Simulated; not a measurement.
System: VSi (model structure, from the CsCl type, Pm-3m, No. 221). Method: r²SCAN (plane waves, PAW).

Numerical settings: plane-wave cutoff 500 eV, 14×14×14 k mesh, Fermi–Dirac smearing 0.05 eV, spin-polarised with parallel moments, scalar-relativistic PAW data made under PBE.

Cell (relaxed at this level):

```
CELL_PARAMETERS angstrom
      3.01065     0.00000     0.00000
      0.00000     3.01065     0.00000
      0.00000     0.00000     3.01065
ATOMIC_POSITIONS crystal
  V  0.00000 0.00000 0.00000
  Si 0.50000 0.50000 0.50000
```

Question: Estimate the magnetic moment (largest site, within a sphere) that the calculation returns.

Answer: 
* **magnetic moment (largest site, within a sphere)**: 2.07 μB

The run finds no gap.

Note: the magnetic order was assumed, not searched for or taken from measurement; the cell keeps the symmetry of its start, so it can be a saddle point.

Moments are spin moments.

The computed numbers hold no vibrational or temperature effects.

The result took roughly 60 core-seconds.

A model structure was made by putting elements into a prototype or built by hand; it is no filed structure, need not be a known phase, and can be a saddle point held by its symmetry.
